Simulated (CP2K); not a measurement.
How far to go with the setting basis: black phosphorus, P (Cm with one atom displaced, 4 atoms in the cell)

```yaml
crystal:
  lattice:
    - [5.46767, 0.00000, 0.00000]
    - [-4.47576, 3.14053, 0.00000]
    - [0.00000, 0.00000, 4.35810]
  atoms:
    - { symbol: P, position: [0.10170, 0.89830, 0.93087] }
    - { symbol: P, position: [0.39830, 0.60170, 0.41940] }
    - { symbol: P, position: [0.60170, 0.39830, 0.58060] }
    - { symbol: P, position: [0.89830, 0.10170, 0.08060] }
```

Computed with PBE (CP2K). The last step uses GPW, the TZV2P-MOLOPT-GTH basis and GTH-PBE potentials (GTH_POTENTIALS).

Base settings: CUTOFF = 400 Ry; REL_CUTOFF = 40 Ry; SMEAR/METHOD = FERMI_DIRAC; ELECTRONIC_TEMPERATURE = 580.23 K; KPOINTS/SCHEME = MONKHORST-PACK 3 3 2; GAMMA_CENTERED = T; XC_FUNCTIONAL = PBE; P/BASIS_SET = DZVP-MOLOPT-SR-GTH; P/POTENTIAL = GTH-PBE-q5; METHOD = GPW.

Moved along: P/BASIS_SET, METHOD, ADDED_MOS, P/POTENTIAL.

The mesh stays at the base's, so the ladder's end is converged at best in this setting alone.

The sets are ordered by size and need not be nested. The two pob sets were run with all electrons (GAPW, non-relativistic), so their rows differ from the others by more than the basis. The two MOLOPT-PBE-GTH-q5 sets use the GTH potentials of POTENTIAL_UZH, the other MOLOPT sets those of GTH_POTENTIALS.

Only quantities that move along the ladder and can be compared are tabulated; the gap is left out on so coarse a mesh.

The starting cell has typed, rounded lattice constants, without a prior relaxation at this level. Its lattice was rescaled by up to half a per cent. One atom was moved a little off its site on purpose. Values carry the incompleteness of an atom-centred basis. In the base run, with a pressure of about 4 GPa the cell is away from its equilibrium volume at this level. The mesh is very coarse (it stands for a supercell whose shortest vector is 9 Å): a converged loop gives no converged values here.

Steps (basis (functions)): SZV-MOLOPT-SR-GTH (16); SZV-MOLOPT-GTH (16); DZVP-MOLOPT-GTH (52); DZVP-MOLOPT-PBE-GTH-q5 (52); DZVP-MOLOPT-SR-GTH (52); TZVP-MOLOPT-PBE-GTH-q5 (68); TZVP-MOLOPT-GTH (68); pob-DZVP-rev2 (72); pob-TZVP-rev2 (88); TZV2P-MOLOPT-GTH (88).

Q: What is the coarsest basis (functions) that holds the forces within 0.02 eV/Å?

A: Not settled: even TZVP-MOLOPT-GTH (68), with the same potential as the last step, differs from it by 0.063 eV/Å, over the tolerance, so the ladder does not show it.

Q: Among the sets with GTH potentials, what is the smallest size (functions) that holds the pressure within 1 GPa of the last step's?

A: 52, the DZVP sets: all three hold it, as do the larger MOLOPT sets, while the SZV sets (16) are far off.

| basis (functions) | pressure (GPa) | largest difference of a force vector from the last step's (eV/Å) |
|---|---|---|
| SZV-MOLOPT-SR-GTH (16) | 30.13 | 3.034 |
| SZV-MOLOPT-GTH (16) | 30.58 | 3.260 |
| DZVP-MOLOPT-GTH (52) | 3.67 | 0.062 |
| DZVP-MOLOPT-PBE-GTH-q5 (52) | 4.33 | 0.096 |
| DZVP-MOLOPT-SR-GTH (52) | 3.99 | 0.043 |
| TZVP-MOLOPT-PBE-GTH-q5 (68) | 4.12 | 0.084 |
| TZVP-MOLOPT-GTH (68) | 3.38 | 0.063 |
| pob-DZVP-rev2 (72) | 0.76 | 0.124 |
| pob-TZVP-rev2 (88) | 5.37 | 0.340 |
| TZV2P-MOLOPT-GTH (88) | 3.41 | 0.000 |
